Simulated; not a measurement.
Consider a 16-atom cell of (Mg,Zn,Cd)O started in the rock salt structure, site fractions Mg 0.500, Zn 0.125, Cd 0.375, short-range order -0.26 among the nearest mixed sites (0 is random, a negative value favours unlike neighbours), space group I4/mmm at the end, an ordered arrangement that its symmetry holds. Its start:

```
CELL_PARAMETERS angstrom
      0.00000     4.52035     4.50453
      4.52035     0.00000     4.50453
      4.52035     4.52035     0.00000
ATOMIC_POSITIONS crystal
  Mg 0.00000 0.00000 0.00000
  Mg 0.00000 0.00000 0.50000
  Cd 0.00000 0.50000 0.00000
  Zn 0.00000 0.50000 0.50000
  Cd 0.50000 0.00000 0.00000
  Cd 0.50000 0.00000 0.50000
  Mg 0.50000 0.50000 0.00000
  Mg 0.50000 0.50000 0.50000
  O  0.23895 0.26105 0.26105
  O  0.23895 0.26105 0.73895
  O  0.24457 0.74457 0.25543
  O  0.25000 0.75000 0.75000
  O  0.75000 0.25000 0.25000
  O  0.75543 0.25543 0.74457
  O  0.76105 0.73895 0.26105
  O  0.76105 0.73895 0.73895
```

The mixing enthalpy is taken against the end members in the rock salt type (which need not be the stable form of ZnO), relaxed in the same cell and mesh.

Methods: PBE (plane waves to 420 eV, PAW); HSE06 (plane waves to 420 eV, PAW). Geometries and values that name no level are of the first. No spin–orbit coupling; PBE gaps are too small against experiment. Its k-point mesh 4×4×4, Fermi–Dirac width 0.01 eV. HSE06 ran on meshes of its own (3×3×3); its edges and gaps are taken over the mesh and over extra points off it, mostly where PBE has its edges.

### Question
Predict the alloy's volume, bond lengths, mixing enthalpy and gap.

### Answer
- volume per atom: 11.44 Å³
- Mg–O bonds: 2.254 Å on average, from 2.251 to 2.259 (24)
- Cd–O bonds: 2.280 Å on average, from 2.253 to 2.347 (18)
- O–Zn bonds: 2.174 Å on average, from 2.155 to 2.214 (6)
- mixing enthalpy per site of the mixed sublattice: 223 meV
- departure of the mean lattice parameter from Vegard's line: +1.1 %
- PBE gap over the mesh and listed points off it: 0.34 eV
- HSE06 gap (3×3×3 mesh): 1.81 eV
